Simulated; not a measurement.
Consider this model of amorphous In₂₀Sn₂O₃₄H₂.

```
In10SnHO17
1.0
    9.56127    -0.35612     0.39820
   -0.35612     9.29858    -0.65222
    0.39820    -0.65222     9.14389
In Sn O H
20 2 34 2
Cartesian
  7.54941   1.74735   3.66254
  7.09704   0.67952   0.28373
  0.13129   5.46298   5.09520
  5.22287   5.80748   7.22522
  8.54926   5.98086   8.77846
  4.41006   2.10206   6.02518
  9.39379   4.44323   2.39472
  6.17260   7.84467   2.09003
  9.37916   8.23683   3.56720
  0.92334   1.43892   1.04176
  4.33703  -0.21122   8.79231
  0.99050   8.38099   6.46016
  6.12915   4.01115   0.98032
  6.11211   4.87493   4.13044
  1.32576   2.26033   4.94834
  7.38048   3.06532   6.85888
  2.15856   7.23714   0.64724
  1.72802   3.99454   7.97817
  5.81298   8.59585   5.32538
  3.10565   6.92460   3.93153
  3.03576   3.78417   2.13642
  3.98612   0.47108   2.85421
  6.10029   0.80815   2.32627
  4.20580   0.10903   6.77695
  1.27498   3.58871   0.81504
  3.34881   1.80977   4.20810
  3.13961   1.69916   1.40511
  9.43134   6.11790   3.64243
  1.42024   3.94798   3.60662
  7.70944   8.37121   0.68191
  0.75462   0.32213   5.56648
  2.94025   5.83997   2.16616
  5.92967   8.00795   7.42949
  4.95499   3.62413   2.86141
  2.49326   2.56171   6.73594
  6.81756   1.82476   8.58408
  4.06067   4.00586   0.29049
  1.88189   8.48791   2.40797
  5.45252   3.94205   6.14111
  3.36079   5.42534   8.16897
  6.62867   5.79293   2.18815
  4.01559   8.40144   0.62391
  0.27729   6.08964   0.17064
  7.90890   3.84713   4.75331
  5.09231   6.46903   5.14201
  1.91145   6.65636   5.53879
  1.87277   8.39627   8.40937
  7.29891   8.47811   3.78897
  6.53967   1.44482   5.58435
  7.88174   3.07001   1.94503
  4.52662   8.40500   3.44670
  6.91078   4.76003   8.33137
  9.59699   0.37648   8.78625
  9.61418   0.99791   3.37597
  8.92885   6.62406   6.85708
  9.58898   3.41356   6.91914
  3.76622   4.87217  -0.10921
  9.64001   1.18964   8.24281
```

These are PBE, scalar-relativistic without spin-orbit coupling (plane waves to 420 eV, PAW) values and carry that method's errors. Neutral PBE cell, which sets geometry, pressure and energy: sampling: a 2×2×2 Γ-centred mesh; Fermi-Dirac width 0.02 eV; no spin polarisation. The usual formal charges leave 2 electrons over, so the level spacing at the Fermi energy parts defect or band states and needn't be the band gap.

It comes from a melt-quench run on a machine-learned potential (CHGNet), relaxed afterwards by DFT. O atoms were pushed apart under 1.9 Å during the dynamics, to hinder bonds among them. The hot cell started wider than the set density and was brought back towards it in steps. It is the lowest in DFT energy of 2 quenches. It is a model cell: composition and starting density were chosen by hand, and all elements were melted together. No dispersion term was used. Its density started from a set value of 6.58 and ended at 6.34 g/cm³. The simulated quench (nominally 530 K/ps over its main leg) is rapid and tends to freeze in more defects than a deposited or slowly cooled glass has. Values belong to this one cell and scatter from quench to quench. Volume and shape were free in the relaxation.

Give the pressure and the spacing of the highest filled and lowest empty levels.


The pressure on a 2×2×2 Γ-centred mesh comes out as 0.24 GPa, the largest force and stress component on that mesh (the relaxation ran on the zone centre alone) comes out as 0.14 eV/Å and 0.3 GPa and the level spacing at the Fermi energy on a 2×2×2 Γ-centred mesh (PBE) is within the smearing (under twice its width).

At PBE and the zone centre, how localised are the states just below and above the Fermi level (participation number: the atoms over which a state spreads)?

The highest filled state is spread over 53.7 atoms' worth, largest on O24, with weights by element (charge in smoothed Voronoi cells) O 0.56, In 0.39, Sn 0.03. The lowest empty state is spread over 32.0 atoms' worth, largest on In4, with weights by element (charge in smoothed Voronoi cells) O 0.58, In 0.39, Sn 0.02.

The spare electrons fill defect levels or the bottom of the conduction band, and on the 2×2×2 mesh the levels at the Fermi energy are partly filled. At the zone centre alone, the highest filled and lowest empty levels lie 2.79 eV apart.

Neighbours within In-In 3.12 Å, In-Sn 3.09 Å, In-O 2.76 Å, In-H 2.08 Å, Sn-Sn 3.06 Å, Sn-O 2.46 Å, Sn-H 2.04 Å, O-O 1.58 Å, O-H 1.16 Å, H-H 0.90 Å count as bonded. Two cations that share two anions don't count as bonded, nor two that share one unless they lie closer than In-In 3.04 Å, In-Sn 3.01 Å, Sn-Sn 2.97 Å.
